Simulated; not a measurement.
**MgAl2C2, pressure series**

Take MgAl2C2 (space group P-3m1, No. 164; a cell from a computed database, its experimental status unchecked) as the base.

```yaml
crystal:
  lattice:
    - [3.39114, 0.00000, 0.00000]
    - [-1.69557, 2.93681, 0.00000]
    - [0.00000, 0.00000, 5.82509]
  atoms:
    - { symbol: Mg, position: [0.00000, 0.00000, 0.00000] }
    - { symbol: Al, position: [0.66667, 0.33333, 0.35006] }
    - { symbol: Al, position: [0.33333, 0.66667, 0.64994] }
    - { symbol: C, position: [0.33333, 0.66667, 0.27011] }
    - { symbol: C, position: [0.66667, 0.33333, 0.72989] }
```

Cell and atoms are relaxed at each pressure.

All numbers come from PBE (PAW, no spin-orbit coupling).

Notes on the quantities. enthalpy: H = E + PV relative to the base's energy.

```csv
change,band gap,enthalpy,width of the top valence band,density
base,1.72 eV,–,2.58 eV,2.93 g/cm³
pressure −2 GPa,1.71 eV,-0.15 eV/atom,2.53 eV,2.88 g/cm³
pressure −1 GPa,1.72 eV,-0.07 eV/atom,2.56 eV,2.91 g/cm³
pressure 3 GPa,1.73 eV,+0.21 eV/atom,2.65 eV,2.99 g/cm³
pressure 7 GPa,1.74 eV,+0.49 eV/atom,2.74 eV,3.07 g/cm³
pressure 15 GPa,1.74 eV,+1.03 eV/atom,2.89 eV,3.22 g/cm³
pressure 30 GPa,1.72 eV,+1.98 eV/atom,3.15 eV,3.46 g/cm³
pressure 100 GPa,1.51 eV,+5.82 eV/atom,4.09 eV,4.25 g/cm³
```

Load acts through the strain it causes; cell and atoms are relaxed under it. No phonon test of stability was made. Competing high-pressure phases were not computed.
